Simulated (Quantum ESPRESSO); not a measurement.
## A short convergence ladder for a (001) slab of PbTiO3 (cut from a parent of space group no. 99; 5 atoms in the cell)

```yaml
crystal:
  lattice:
    - [3.88830, 0.00000, 0.00000]
    - [0.00000, 3.88830, 0.00000]
    - [0.00000, 0.00000, 17.67419]
  atoms:
    - { symbol: Ti, position: [0.50000, 0.50000, 0.49578] }
    - { symbol: Pb, position: [0.00000, 0.00000, 0.60394] }
    - { symbol: O, position: [0.50000, 0.50000, 0.39606] }
    - { symbol: O, position: [0.00000, 0.50000, 0.51311] }
    - { symbol: O, position: [0.50000, 0.00000, 0.51311] }
```

Base method: PBE, PseudoDojo standard norm-conserving (PBE) pseudopotentials (plane waves; Quantum ESPRESSO 7.5).

Base settings: ecutwfc = 85 Ry; occupations = smearing; smearing = fermi-dirac; degauss = 0.00147 Ry; mixing_mode = local-TF; potentials = {Ti: Ti.upf, Pb: Pb.upf, O: O.upf}; K_POINTS = automatic 3 3 1 0 0 0; conv_thr = 1e-10 Ry; mixing_beta = 0.4.

The count of work is k-points × plane waves × bands × iterations; it is no time. 

**The vacuum**

The mesh stays at the base's, so the ladder's end is converged at best in this setting alone.

Only quantities that move along the ladder and can be compared are tabulated; the gap is left out on so coarse a mesh.

```tsv
vacuum between outermost atoms (Å)	free energy less the last step's (meV/atom)	largest difference of a force vector from the last step's (eV/Å)	count of work / last
3.0	-250.58	1.445	0.094
5.0	-113.05	0.423	0.13
14.0	-20.61	0.042	0.37
30.0	0.00	0.000	1.0
```

Smallest vacuum between outermost atoms (Å) that holds the free energy within 5 meV/atom: not settled: the last two steps still differ by 21 meV/atom, over half the tolerance, so the ladder does not show it.

Smallest vacuum between outermost atoms (Å) that holds the forces within 0.02 eV/Å: not settled: the last two steps still differ by 0.042 eV/Å, over half the tolerance, so the ladder does not show it.

On the base run: the starting cell has typed, rounded lattice constants, without a prior relaxation at this level. The slab is cut from that crystal, and its faces are unrelaxed. Its lattice was rescaled by up to half a per cent. Spin polarisation is off, though cut faces can carry moments; a gap of a slab can lie between surface states. The cut splits the PbO layer, leaving Pb alone on one face and O alone on the other, so this is no usual PbO or TiO2 termination. Such a slab is strongly polar, and no dipole correction was used, so its energy converges slowly with the vacuum. In the base run, forces exceed 1 eV/Å.
